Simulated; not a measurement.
## Effect of x(Cu) = 0.75, 4 atoms, C2/m on Au

The parent structure is Au in the fcc (Cu type) structure (space group Fm-3m, No. 225; a = 4.124 Å).

The other end (x = 1) is Cu in the fcc (Cu type) structure (space group Fm-3m, No. 225): 11.44 Å³/atom, gap zero.

It is then changed as follows: Cu replaces 75.0 % of the Au, ordered in a cell of 4 atoms (starting symmetry C2/m) and fully relaxed.

Computed with r2SCAN, PAW, 500 eV (spin-orbit coupling left out). Settings: 18×18×11 k-points, 0.05 eV Fermi–Dirac smearing, for the changed cell.

```json
[
 {"quantity": "volume per atom", "base": "17.54 Å³", "changed": "13.14 Å³", "shift": "-4.40 Å³"},
 {"quantity": "density", "base": "18.65 g/cm³", "changed": "12.25 g/cm³", "shift": "-6.40 g/cm³"},
 {"quantity": "shortest interatomic distance", "base": "5.511 bohr", "changed": "4.796 bohr", "shift": "-0.7144 bohr"},
 {"quantity": "band gap", "base": "zero", "changed": "zero", "shift": "–"},
 {"quantity": "mixing energy (to 0.01 eV only: unlike meshes or grids)", "base": "–", "changed": "0.00 eV/atom", "shift": "–"},
 {"quantity": "deviation of the volume from the linear (Vegard-type) interpolation", "base": "–", "changed": "+1.3 %", "shift": "–"}
]
```

Each cell is one ordered arrangement of few atoms, which overstates ordering effects compared with a random alloy. Whether these cells are dynamically stable was not tested. The final runs are not spin-polarised.
